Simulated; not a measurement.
Levels about the gap of amorphous titania (Ti₂₄O₄₈) (72 atoms in a cell of 951 Å³, 3.35 g/cm³; zone centre alone, so wide bands show as single levels with stretches between that a denser mesh fills), at the geometry that PBE relaxed, where it gives 0.6 GPa on a denser mesh. The participation number counts the atoms over which a state spreads; weights are charges in smoothed Voronoi cells. The levels come from a single point, so bond lengths are those of that geometry. Method of the levels: PBE, scalar-relativistic without spin-orbit coupling. Sampling: the zone centre alone; Fermi-Dirac width 0.02 eV; no spin polarisation.

It comes from a melt-quench run on a machine-learned potential (CHGNet), relaxed afterwards by DFT. O atoms were pushed apart under 1.9 Å during the dynamics, to hinder bonds among them. The hot cell started wider than the set density and was brought back towards it in steps. It is the lowest in DFT energy of 2 quenches. It is a model cell: composition and starting density were chosen by hand, and all elements were melted together. No dispersion term was used. A short ab initio anneal came between quench and relaxation. Its density started from a set value of 3.35 and ended at 3.35 g/cm³. The quench (nominally 240 K/ps over its main leg) was far faster than any real one, so the model tends to hold more defects than a real film. One small periodic cell is one sample of the glass; other quenches scatter about these values. The volume was held where the preparation left it, at a PBE pressure of 0.6 GPa. Stress components on the final sampling reach 0.8 GPa.

| E - E(highest filled), eV | filling | participation number | largest on | weight O | weight Ti |
|---|---|---|---|---|---|
| -0.25 | filled | 19.5 | O, 2 neighbours | 0.92 | 0.08 |
| -0.23 | filled | 26.6 | O, 3 neighbours | 0.93 | 0.07 |
| -0.22 | filled | 22.5 | O, 3 neighbours | 0.93 | 0.07 |
| -0.20 | filled | 16.3 | O, 2 neighbours | 0.93 | 0.07 |
| -0.09 | filled | 21.5 | O, 2 neighbours | 0.93 | 0.07 |
| -0.03 | filled | 11.2 | O, 3 neighbours | 0.93 | 0.07 |
| 0.00 | filled | 30.4 | O, 2 neighbours | 0.95 | 0.05 |
| 2.75 | empty | 17.0 | Ti, 6 neighbours | 0.19 | 0.81 |
| 2.81 | empty | 7.1 | Ti, 6 neighbours | 0.19 | 0.81 |
| 2.84 | empty | 18.6 | Ti, 6 neighbours | 0.19 | 0.81 |
| 2.90 | empty | 23.7 | Ti, 6 neighbours | 0.17 | 0.83 |
| 2.95 | empty | 10.0 | Ti, 6 neighbours | 0.19 | 0.81 |
| 2.99 | empty | 23.2 | Ti, 6 neighbours | 0.18 | 0.82 |
| 3.02 | empty | 22.3 | Ti, 5 neighbours | 0.18 | 0.82 |

Most localised among these is the empty level at +2.81 eV, on a Ti atom, which has 6 neighbours (O 1.86 Å, O 1.93 Å, O 1.95 Å, O 2.15 Å, O 2.16 Å, O 2.23 Å).
